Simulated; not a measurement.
Step 1 of the relaxation of Si vacancy + As on the Si site in silicon, charge −1: positions (Å) and forces (eV/Å). Computed with PBE, PAW (plane waves to 420 eV). 2×2×2 shifted k-points, no spin polarisation. The relaxation began from the geometry relaxed at the charge before, with small random moves.

```
63
Lattice="10.9400 0.0000 0.0000 0.0000 10.9400 0.0000 0.0000 0.0000 10.9400" Properties=species:S:1:pos:R:3:forces:R:3 pbc="T T T"
Si     0.0589     2.7264     2.7210    0.0335    0.1457    0.2930
As     1.2399     1.2008     1.2689   -0.1380   -0.0019   -0.2635
Si     1.3891     4.1207     4.1219   -0.1074   -0.0502   -0.1255
Si     2.7309     0.0634     2.7792    0.2619   -0.1516   -0.2200
Si     2.7220     2.7151     0.0772    0.0979    0.1366   -0.0919
Si     4.1299     1.3904     4.1185    0.0046   -0.0344    0.1300
Si     4.1212     4.1160     1.3856   -0.0755   -0.0783   -0.0234
Si    -0.0035     0.0026     5.4683    0.0444   -0.0168    0.0092
Si     0.0033     2.6408     8.2392   -0.2725    0.4810    0.1818
Si     1.3685     1.3758     6.8368    0.2919   -0.2498   -0.0517
Si     1.3620     4.0751     9.5979   -0.0492   -0.1744   -0.0503
Si     2.7069     0.0078     8.2630   -0.3838   -0.2761   -0.2480
Si     2.7526     2.7491     5.4838   -0.0481    0.0087    0.0249
Si     4.0747     1.3649     9.5916    0.1635    0.1210    0.1820
Si     4.1090     4.1161     6.8574   -0.0038   -0.0675    0.0524
Si    -0.0029     5.4696     0.0031    0.0429    0.0141   -0.0395
Si     0.0299     8.2575     2.6922   -0.6078   -0.1615   -0.1890
Si     1.3681     6.8471     1.3635    0.2000    0.1392   -0.1058
Si     1.3653     9.5879     4.0817    0.0408    0.0983    0.2364
Si     2.7444     5.4901     2.7408   -0.0307   -0.0426   -0.0406
Si     2.6671     8.3162    -0.0134   -0.1619   -0.4641   -0.2061
Si     4.1084     6.8513     4.1053   -0.0022    0.0990    0.0150
Si     4.0734     9.5996     1.3637    0.0283    0.1588    0.2079
Si    -0.0011     5.4818     5.4800   -0.0741   -0.0948   -0.0284
Si    -0.0178     8.2195     8.2075    0.0644   -0.0953   -0.0534
Si     1.3637     6.8458     6.8536   -0.0876    0.0217   -0.0990
Si     1.1938     9.6589     9.6054    0.0764    0.3187    0.2449
Si     2.7190     5.4701     8.2255    0.0606   -0.0156    0.0642
Si     2.7275     8.2245     5.4721   -0.0371   -0.1131   -0.0077
Si     4.0719     6.8634     9.5837   -0.0384    0.0656    0.2115
Si     4.0718     9.5813     6.8546    0.1168    0.1839    0.0201
Si     5.4722    -0.0053    -0.0034    0.0095    0.0971    0.0489
Si     5.4936     2.7392     2.7417    0.0121    0.0534   -0.0808
Si     6.8534     1.3671     1.3672    0.0113   -0.2869    0.1413
Si     6.8518     4.1061     4.1097    0.0382    0.0498   -0.0206
Si     8.2864    -0.0229     2.6848   -0.3271   -0.1329   -0.0981
Si     8.2597     2.6261    -0.0195    0.1644    0.4805   -0.0737
Si     9.5906     1.3669     4.0803    0.0859    0.0238   -0.0406
Si     9.6015     4.0743     1.3611   -0.2041   -0.1869   -0.1405
Si     5.4783    -0.0059     5.4787   -0.0208   -0.0271    0.0071
Si     5.4731     2.7227     8.2214   -0.0625    0.1173    0.0527
Si     6.8435     1.3651     6.8527    0.0774   -0.1598   -0.0900
Si     6.8674     4.0721     9.5853   -0.0572   -0.0644    0.1397
Si     8.2214    -0.0228     8.2158   -0.0421    0.2230   -0.0453
Si     8.2216     2.7272     5.4650   -0.0608   -0.0308    0.0697
Si     9.6559     1.2077     9.6260    0.1763   -0.2833    0.1076
Si     9.5826     4.0723     6.8539    0.1745    0.0233    0.0669
Si     5.4769     5.4713    -0.0007   -0.0023    0.0313   -0.0658
Si     5.4688     8.2186     2.7188   -0.0473    0.0252    0.0339
Si     6.8487     6.8448     1.3695   -0.0056   -0.0331   -0.2248
Si     6.8505     9.5762     4.0814    0.0405    0.2124   -0.0915
Si     8.2270     5.4638     2.7208   -0.0478   -0.0591    0.0044
Si     8.2167     8.2230    -0.0179   -0.1417   -0.2771    0.1493
Si     9.5776     6.8472     4.0728    0.2772    0.1272    0.0289
Si     9.6263     9.6063     1.2180    0.4237    0.2912    0.1650
Si     5.4679     5.4738     5.4733    0.0366   -0.0303   -0.0336
Si     5.4455     8.2031     8.2002    0.0728   -0.0317    0.0078
Si     6.8340     6.8308     6.8364    0.0327    0.1042    0.0194
Si     6.8313     9.5622     9.5624   -0.0811   -0.0233   -0.0596
Si     8.2005     5.4538     8.2067    0.0779   -0.0717   -0.0396
Si     8.1973     8.1988     5.4411    0.0023   -0.0796    0.0661
Si     9.5662     6.8254     9.5670   -0.0294    0.0679   -0.0549
Si     9.5560     9.5624     6.8139    0.0070   -0.0534    0.0213
```

The cell's energy here lies 0.16 eV above the relaxed end, reached after 11 steps.
